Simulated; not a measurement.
A structure of tetragonal WSi2 (1 1 0) on diamond (1 1 1) (film strained to the substrate, started from cuts of the bulks and a machine-learned relaxation) off equilibrium:

```
CELL_PARAMETERS angstrom
      4.37424     0.00000    -0.03638
     -2.18712     3.78820     0.02828
     -2.38960     0.48483    24.89835
ATOMIC_POSITIONS crystal
  C  0.28322 0.66922 0.07364
  C  0.94742 0.99622 0.07387
  C  0.61343 0.33358 0.07344
  C  0.93909 0.66495 0.05568
  C  0.61008 0.00655 0.05493
  C  0.26704 0.33509 0.05474
  C  0.65686 0.65374 0.15758
  C  0.32352 0.98718 0.15758
  C  0.98998 0.32067 0.15743
  C  0.31408 0.65753 0.13709
  C  0.97988 0.98971 0.13720
  C  0.64519 0.32322 0.13698
  C  0.03179 0.64182 0.24043
  C  0.69850 0.97521 0.24042
  C  0.36499 0.30849 0.24042
  C  0.68782 0.64476 0.21977
  C  0.35454 0.97819 0.21977
  C  0.02108 0.31157 0.21968
  C  0.40726 0.62979 0.32321
  C  0.07391 0.96310 0.32322
  C  0.74056 0.29644 0.32321
  C  0.06321 0.63278 0.30253
  C  0.72991 0.96616 0.30253
  C  0.39650 0.29946 0.30253
  C  0.78331 0.61751 0.40604
  C  0.45003 0.95087 0.40603
  C  0.11665 0.28423 0.40603
  C  0.43921 0.62061 0.38533
  C  0.10588 0.95394 0.38534
  C  0.77253 0.28727 0.38533
  C  0.16000 0.60544 0.48878
  C  0.82670 0.93854 0.48878
  C  0.49306 0.27182 0.48877
  C  0.81577 0.60824 0.46822
  C  0.48257 0.94164 0.46822
  C  0.14913 0.27503 0.46821
  C  0.53667 0.59296 0.57085
  C  0.20327 0.92661 0.57112
  C  0.86935 0.26010 0.57067
  C  0.19326 0.59753 0.55149
  C  0.86091 0.92924 0.55151
  C  0.52476 0.26141 0.55147
  Si 0.91130 0.24931 0.65029
  Si 0.57933 0.58140 0.65107
  Si 0.46415 0.73577 0.75796
  Si 0.13173 0.06795 0.75969
  Si 0.04959 0.24574 0.87976
  Si 0.71154 0.57194 0.84429
  Si 0.58574 0.65727 0.94696
  Si 0.26019 0.97829 0.95179
  W  0.25321 0.91341 0.66699
  W  0.79551 0.40333 0.74928
  W  0.37947 0.90492 0.84946
  W  0.93460 0.31248 0.98065
```

The numbers are results of PBE (plane waves to 420 eV, PAW), not measurements. Scalar-relativistic, without spin–orbit coupling; the runs are not spin-polarised. Its k-point mesh 7×7×1, Fermi–Dirac width 0.05 eV.

Q: What forces act on the atoms (eV/Å, in the order given), and what is the pressure?

A: 
```json
[
 {"atom": "C1", "Fx": "0.096", "Fy": "-0.181", "Fz": "-0.096"},
 {"atom": "C2", "Fx": "0.039", "Fy": "0.156", "Fz": "0.135"},
 {"atom": "C3", "Fx": "0.082", "Fy": "-0.134", "Fz": "-0.181"},
 {"atom": "C4", "Fx": "0.314", "Fy": "-0.606", "Fz": "-0.389"},
 {"atom": "C5", "Fx": "0.223", "Fy": "0.501", "Fz": "0.312"},
 {"atom": "C6", "Fx": "-0.493", "Fy": "0.029", "Fz": "0.246"},
 {"atom": "C7", "Fx": "-0.028", "Fy": "0.024", "Fz": "-0.170"},
 {"atom": "C8", "Fx": "-0.010", "Fy": "0.003", "Fz": "-0.188"},
 {"atom": "C9", "Fx": "-0.034", "Fy": "-0.017", "Fz": "-0.445"},
 {"atom": "C10", "Fx": "0.129", "Fy": "0.335", "Fz": "0.336"},
 {"atom": "C11", "Fx": "0.102", "Fy": "-0.321", "Fz": "0.388"},
 {"atom": "C12", "Fx": "-0.179", "Fy": "0.022", "Fz": "0.330"},
 {"atom": "C13", "Fx": "-0.022", "Fy": "0.010", "Fz": "-0.114"},
 {"atom": "C14", "Fx": "-0.026", "Fy": "-0.008", "Fz": "-0.118"},
 {"atom": "C15", "Fx": "0.009", "Fy": "0.005", "Fz": "-0.114"},
 {"atom": "C16", "Fx": "0.034", "Fy": "-0.013", "Fz": "0.168"},
 {"atom": "C17", "Fx": "0.035", "Fy": "0.008", "Fz": "0.167"},
 {"atom": "C18", "Fx": "0.043", "Fy": "0.002", "Fz": "0.146"},
 {"atom": "C19", "Fx": "0.001", "Fy": "0.002", "Fz": "-0.047"},
 {"atom": "C20", "Fx": "-0.001", "Fy": "0.004", "Fz": "-0.044"},
 {"atom": "C21", "Fx": "0.000", "Fy": "0.007", "Fz": "-0.049"},
 {"atom": "C22", "Fx": "0.034", "Fy": "-0.011", "Fz": "0.066"},
 {"atom": "C23", "Fx": "0.033", "Fy": "0.001", "Fz": "0.068"},
 {"atom": "C24", "Fx": "0.020", "Fy": "-0.007", "Fz": "0.066"},
 {"atom": "C25", "Fx": "0.036", "Fy": "0.048", "Fz": "-0.077"},
 {"atom": "C26", "Fx": "-0.015", "Fy": "0.019", "Fz": "-0.074"},
 {"atom": "C27", "Fx": "0.019", "Fy": "-0.006", "Fz": "-0.075"},
 {"atom": "C28", "Fx": "0.014", "Fy": "-0.009", "Fz": "0.082"},
 {"atom": "C29", "Fx": "0.017", "Fy": "-0.010", "Fz": "0.039"},
 {"atom": "C30", "Fx": "0.016", "Fy": "-0.013", "Fz": "0.078"},
 {"atom": "C31", "Fx": "0.172", "Fy": "-0.086", "Fz": "-0.233"},
 {"atom": "C32", "Fx": "-0.168", "Fy": "0.056", "Fz": "-0.226"},
 {"atom": "C33", "Fx": "0.080", "Fy": "0.172", "Fz": "-0.169"},
 {"atom": "C34", "Fx": "-0.021", "Fy": "-0.039", "Fz": "0.107"},
 {"atom": "C35", "Fx": "0.028", "Fy": "-0.020", "Fz": "0.053"},
 {"atom": "C36", "Fx": "-0.017", "Fy": "0.008", "Fz": "0.058"},
 {"atom": "C37", "Fx": "0.244", "Fy": "-0.178", "Fz": "-0.650"},
 {"atom": "C38", "Fx": "0.015", "Fy": "-0.001", "Fz": "1.251"},
 {"atom": "C39", "Fx": "-0.216", "Fy": "0.105", "Fz": "-0.488"},
 {"atom": "C40", "Fx": "-0.031", "Fy": "-0.164", "Fz": "0.417"},
 {"atom": "C41", "Fx": "-0.129", "Fy": "-0.045", "Fz": "0.343"},
 {"atom": "C42", "Fx": "0.112", "Fy": "0.140", "Fz": "0.093"},
 {"atom": "Si43", "Fx": "0.332", "Fy": "-0.212", "Fz": "-0.207"},
 {"atom": "Si44", "Fx": "-0.456", "Fy": "0.231", "Fz": "-0.164"},
 {"atom": "Si45", "Fx": "0.462", "Fy": "-0.183", "Fz": "-0.188"},
 {"atom": "Si46", "Fx": "-0.192", "Fy": "0.363", "Fz": "-0.288"},
 {"atom": "Si47", "Fx": "0.023", "Fy": "-0.221", "Fz": "-0.967"},
 {"atom": "Si48", "Fx": "-0.198", "Fy": "0.007", "Fz": "-0.290"},
 {"atom": "Si49", "Fx": "0.063", "Fy": "0.326", "Fz": "0.777"},
 {"atom": "Si50", "Fx": "0.039", "Fy": "-0.239", "Fz": "0.720"},
 {"atom": "W51", "Fx": "0.011", "Fy": "-0.133", "Fz": "1.522"},
 {"atom": "W52", "Fx": "-0.255", "Fy": "0.127", "Fz": "-0.322"},
 {"atom": "W53", "Fx": "0.129", "Fy": "0.146", "Fz": "0.621"},
 {"atom": "W54", "Fx": "-0.516", "Fy": "0.002", "Fz": "-2.213"}
]
```

Pressure: 2.90 GPa.
